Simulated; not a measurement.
## CrO2: pressure series

Start from CrO2 in the rutile structure (space group P4_2/mnm, No. 136; a = 4.392 Å, c = 2.888 Å; ferromagnetic).

Cell and atoms are relaxed at each pressure.

All numbers come from PBEsol, scalar-relativistic without spin-orbit coupling.

Notes on the quantities. enthalpy: H = E + PV relative to the base's energy.

| case | lattice parameter a | enthalpy |
|---|---|---|
| base | 4.392 Å | – |
| pressure −2 GPa | 4.406 Å | -0.12 eV/atom |
| pressure −1 GPa | 4.399 Å | -0.06 eV/atom |
| pressure 1.8 GPa | 4.381 Å | +0.10 eV/atom |
| pressure 4.2 GPa | (withheld) | +0.24 eV/atom |
| pressure 9 GPa | 4.338 Å | +0.51 eV/atom |
| pressure 18 GPa | 4.292 Å | +1.01 eV/atom |
| pressure 30 GPa | 4.239 Å | +1.65 eV/atom |
| pressure 45 GPa | 4.183 Å | +2.43 eV/atom |
| pressure 60 GPa | 4.134 Å | +3.18 eV/atom |

Question: Complete the table.

Answer: 
- pressure 4.2 GPa, lattice parameter a: 4.366 Å

Load acts through the strain it causes; cell and atoms are relaxed under it. No phonon test of stability was made. Competing high-pressure phases were not computed. No Hubbard U is applied and the magnetic state is the run's own (CrO2 ferromagnetic); other magnetic orders, which need larger cells, were not tried and can change the gap.
